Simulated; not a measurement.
Cubic perovskite BaLiF3

Calculation: PBE (plane waves, PAW).

Settings: plane-wave cutoff 500 eV, scalar-relativistic PAW data made under PBE.

Cell (relaxed at this level):

Space group Pm-3m (No. 221); a = b = c = 4.035 Å, α = β = γ = 90.00°

| atom | site | symmetry | x | y | z |
|---|---|---|---|---|---|
| Ba | 1a | m-3m | 0.0000 | 0.0000 | 0.0000 |
| Li | 1b | m-3m | 0.5000 | 0.5000 | 0.5000 |
| F | 3c | 4/mm.m | 0.0000 | 0.5000 | 0.5000 |

```json
{
  "volume_per_atom": "13.14 Å³/atom",
  "lattice_parameter_a": "4.035 Å"
}
```

Note: the relaxation could not lower the start's symmetry, so the cell can be a saddle point above a distorted one.

Spin–orbit coupling is not included.

Computed values are for the static lattice.

Cost on a shared machine: very roughly 15 core-seconds.
